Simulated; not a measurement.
A computed series for Lu: response to strain

Take Lu in the hcp (Mg type) structure (space group P6_3/mmc, No. 194; relaxed with 0.1 eV smearing) as the base.

```
CELL_PARAMETERS angstrom
      3.44317     0.00000     0.00000
     -1.72159     2.98188     0.00000
      0.00000     0.00000     5.36685
ATOMIC_POSITIONS crystal
  Lu 0.66667 0.33333 0.75000
  Lu 0.33333 0.66667 0.25000
```

Cartesian axes are those of the cell as printed.

Strains are applied to the cell and any free atomic positions relax.

All numbers come from plane-wave PAW DFT at the PBEsol level (unnamed code 420 eV), no SOC.

Notes on the quantities. energy relative to the base: free energy F.

| change | energy relative to the base | volume per atom |
|---|---|---|
| base | 0 meV/atom | 27.55 Å³ |
| tensor shear ε_xz = +0.29 % | +0.1 meV/atom | 27.55 Å³ |
| tensor shear ε_xz = +0.57 % | +0.4 meV/atom | 27.55 Å³ |
| tensor shear ε_xz = +1.14 % | +1.5 meV/atom | 27.55 Å³ |
| tensor shear ε_xz = +1.43 % | +2.4 meV/atom | 27.55 Å³ |
| tensor shear ε_xz = +2.00 % | +4.6 meV/atom | 27.54 Å³ |
| tensor shear ε_xz = +1.71 % | +3.4 meV/atom | 27.54 Å³ |
| tensor shear ε_xz = +0.86 % | +0.9 meV/atom | 27.55 Å³ |

Stability against distortions was not tested.
